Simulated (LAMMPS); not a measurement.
Symmetric tilt boundaries about [001] in Au (fcc) at 0 K, each the lowest of many starting structures.

Model: classical force field (static), pair style meam, file library.meam (library.meam-Au); code LAMMPS.

```csv
rotation (°),energy,Σ,excess volume,plane
22.6,0.669 J/m²,13,0.14 Å,(510)
28.1,0.776 J/m²,17,0.26 Å,(410)
36.9,0.704 J/m²,5,0.36 Å,(310)
53.1,0.571 J/m²,5,0.31 Å,(210)
```

Caution: the potential MEAM library.meam-Au is a first-neighbour MEAM set with a 4 Å cutoff, used here without a parameter file and away from the static properties it was fitted to.

Caution (rows 22.6; 28.1; 36.9): the lowest energy was reached by under three starts, so a lower structure may have been missed.
